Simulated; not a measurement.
A computed series for AlAs: response to strain

The parent structure is AlAs in the zinc blende structure (space group F-43m, No. 216; a = 5.728 Å). Axes: x, y, z lie along the cube axes.

Strains are applied to the cell and any free atomic positions relax; under stress the whole cell relaxes.

Calculations: PBE (plane waves to 420 eV, PAW, spin-orbit coupling left out), earlier PAW set.

| variant | space group | hole mass | volume per atom |
|---|---|---|---|
| base | F-43m (No. 216) | – | 23.49 Å³ |
| uniaxial strain ε_xx = −2.15 % | I-4m2 (No. 119) | 0.11 mₑ along x, 0.47 mₑ across (at Γ) | 22.99 Å³ |
| uniaxial stress, 0.5 GPa compression along z | I-4m2 (No. 119) | 0.11 mₑ along z, 0.49 mₑ across (at Γ) | 23.44 Å³ |
| uniaxial stress, 2 GPa compression along x | I-4m2 (No. 119) | 0.11 mₑ along x, 0.47 mₑ across (at Γ) | 23.25 Å³ |
| tensor shear ε_yz = +2.10 % | Imm2 (No. 44) | – | 23.48 Å³ |

The levels and masses belong to the bands next to the band gap. Effective masses come from finite differences of ±0.01 Å⁻¹. Beyond what the load breaks, stability against distortions was not tested.

The program is a quantum-chemistry and plane-wave code.
